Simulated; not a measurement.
Reference: Ga2O3 (R-3c), PBEsol, rigid bands (plane waves, PAW, scalar-relativistic); axes and stresses refer to this cell.

```
CELL_PARAMETERS angstrom
      2.50019     1.44349     4.48292
     -2.50019     1.44349     4.48292
      0.00000    -2.88697     4.48292
ATOMIC_POSITIONS crystal
  Ga 0.85571 0.85571 0.85571
  Ga 0.14429 0.14429 0.14429
  Ga 0.64429 0.64429 0.64429
  Ga 0.35571 0.35571 0.35571
  O  0.75000 0.44721 0.05279
  O  0.25000 0.55279 0.94721
  O  0.05279 0.75000 0.44721
  O  0.94721 0.25000 0.55279
  O  0.44721 0.05279 0.75000
  O  0.55279 0.94721 0.25000
```

The electron conductivity mass is 0.23 mₑ. The hole conductivity mass is 1.95 mₑ and the Seebeck coefficient, n-type 1e19 cm⁻³ is -129 μV/K.

Change: functional r2SCAN on the same cell. What happens to electron conductivity mass, hole conductivity mass, Seebeck coefficient, n-type 1e19 cm⁻³?

electron conductivity mass goes up to 0.25 mₑ; hole conductivity mass moves little, to 1.96 mₑ; Seebeck coefficient, n-type 1e19 cm⁻³ rises in size to -138 μV/K.

Masses are for dilute carriers at 300 K, harmonic means over directions unless an axis is named. Seebeck coefficients are for the stated density at 300 K, with one relaxation time for all states and whether or not that doping can be reached. Spin-orbit coupling is left out unless a row names it. 

Ga2O3 (R-3c) is not the form stable at room temperature and pressure; it is a metastable, high-pressure, high- or low-temperature or hypothetical form.
